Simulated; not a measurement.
# What x(Ru) = 0.375, 8 atoms, P1 does to Fe

Start from Fe in the hcp (Mg type) structure (space group P6_3/mmc, No. 194; a = 2.429 Å, c = 3.842 Å; non-magnetic; a cell from a computed database, its experimental status unchecked).

The other end (x = 1) is Ru in the hcp (Mg type) structure (space group P6_3/mmc, No. 194): 13.32 Å³/atom, gap zero.

Now apply this change: Ru replaces 37.5 % of the Fe, ordered in a cell of 8 atoms (starting symmetry P1) and fully relaxed.

Computed with PBEsol, scalar-relativistic without spin-orbit coupling. Settings: 8×8×7 k-points, 0.05 eV Fermi–Dirac smearing, for the changed cell.

- Volume per atom: 11.24 Å³ (base 9.81 Å³)
- Density: 10.75 g/cm³ (base 9.45 g/cm³)
- Shortest interatomic distance: 2.434 Å (base 2.378 Å)
- Band gap: zero (base zero)
- Mixing energy: +0.06 eV/atom (to 0.01 eV only: unlike meshes or grids)
- Deviation of the volume from the linear (Vegard-type) interpolation: +1.0 %

Final structure:

```
CELL_PARAMETERS angstrom
      4.39989     0.00000     0.00000
      2.17843     4.21782     0.00000
      0.01751     1.54706     4.84748
ATOMIC_POSITIONS crystal
  Fe 0.53315 0.25955 0.93690
  Ru 0.54533 0.25191 0.43562
  Ru 0.04183 0.24509 0.70245
  Fe 0.04759 0.24554 0.18062
  Fe 0.45317 0.75187 0.56920
  Fe 0.46715 0.74649 0.05517
  Ru 0.95351 0.75288 0.30069
  Fe 0.95827 0.74669 0.81935
```

Cost of the whole job for the changed cell (relaxation, final SCF and bands): about 110 core-minutes (a rough figure).

These are small ordered cells, not random alloys; other orderings at the same x differ. Stability against distortions was not tested. Seeded moments were not kept for x(Ru) = 0.375, 8 atoms, P1 and the base. The final runs are not spin-polarised. This is not the structure that Fe has at room temperature and ambient pressure.
